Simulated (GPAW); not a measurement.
Several settings converged on ZnS (P6_3mc, 4 atoms in the cell)

```yaml
crystal:
  lattice:
    - [1.90045, -3.29168, 0.00000]
    - [1.90045, 3.29168, 0.00000]
    - [0.00000, 0.00000, 6.22870]
  atoms:
    - { symbol: Zn, position: [0.66667, 0.33333, 0.50000] }
    - { symbol: Zn, position: [0.33333, 0.66667, 0.00000] }
    - { symbol: S, position: [0.66667, 0.33333, 0.87500] }
    - { symbol: S, position: [0.33333, 0.66667, 0.37500] }
```

Base method: PBEsol, GPAW PAW datasets PBEsol (made by gpaw-setup) (plane waves; GPAW).

Base settings: mode = pw; ecut = 850 eV; xc = PBEsol; kpts = 3 3 2; mesh shift (steps) = 0 0 0; occupations.name = fermi-dirac; occupations.width = 0.02 eV; nbands = -8; convergence.bands = -6; symmetry.symmorphic = false.

The count of work is k-points × plane waves × bands × iterations; it is no time. Core times come from one kind of shared machine, to one figure; runs under 30 s give none.

**The force threshold of a relaxation**

On ZnS (P3m1, 4 atoms in the cell): one atom moved by 0.15 angstrom.

In this ladder: convergence.density = 1e-05 e/electron; optimizer = BFGS.

The mesh stays at the base's, so the ladder's end is converged at best in this setting alone.

Only quantities that move along the ladder and can be compared are tabulated; the gap is left out on so coarse a mesh.

| fmax | free energy less the last step's (meV/atom) | largest force left (eV/Å) | relaxation steps | core time / last (rough) |
|---|---|---|---|---|
| 0.2 eV/Å | 0.80 | 0.1578 | 3 | 0.5 |
| 0.1 eV/Å | 0.05 | 0.0528 | 6 | 0.6 |
| 0.05 eV/Å | 0.01 | 0.0127 | 7 | 0.7 |
| 0.03 eV/Å | 0.01 | 0.0127 | 7 | 0.7 |
| 0.02 eV/Å | 0.01 | 0.0127 | 7 | 0.8 |
| 0.01 eV/Å | 0.00 | 0.0097 | 8 | 0.8 |
| 0.005 eV/Å | 0.00 | 0.0013 | 12 | 0.9 |
| 0.002 eV/Å | 0.00 | 0.0013 | 12 | 1 |
| 0.001 eV/Å | 0.00 | 0.0007 | 14 | 1 |

Coarsest fmax that holds the largest force left within 0.005 eV/Å of the last step, with all finer ones: 0.005 eV/Å; the step before is off by 0.0090 eV/Å.

Coarsest fmax that holds the free energy within 0.5 meV/atom of the last step, with all finer ones: 0.1 eV/Å; the step before is off by 0.80 meV/atom.

**The size of a vacancy's supercell**

On ZnS (P6_3mc, 4 atoms in the cell), and larger cells.

Steps: 1 x 1 x 1 supercell, one S atom taken out, nothing relaxed; 2 x 1 x 1 supercell, one S atom taken out, nothing relaxed; then 2 x 2 x 1 and 2 x 2 x 2. The meshes are 3 3 2, 2 3 2, 2 2 2 and 2 2 1, so a doubled in-plane axis is sampled more densely than before, and part of the change may come from the mesh. The last step doubles the cell along c alone: its small change doesn't show that the in-plane size is converged.

Only quantities that move along the ladder and can be compared are tabulated.

| atoms | energy of the cell with the vacancy less the whole one (holds the removed atom on the program's zero: only its change counts) (eV) | count of work / last | core time / last (rough) |
|---|---|---|---|
| 4 | 7.928 | 0.054 | 0.04 |
| 8 | 8.428 | 0.23 | 0.2 |
| 16 | 8.639 | 0.46 | 0.4 |
| 32 | 8.634 | 1.0 | 1 |

Smallest size that holds the energy of the cell with the vacancy less the whole one (holds the removed atom on the program's zero: only its change counts) within 0.02 eV of the last step, with all finer ones: 16, at about 0.4 of the last step's time; the step before is off by 0.21 eV.

On the base run: the starting cell has typed, rounded lattice constants, without a prior relaxation at this level. Its lattice was rescaled by up to half a per cent.
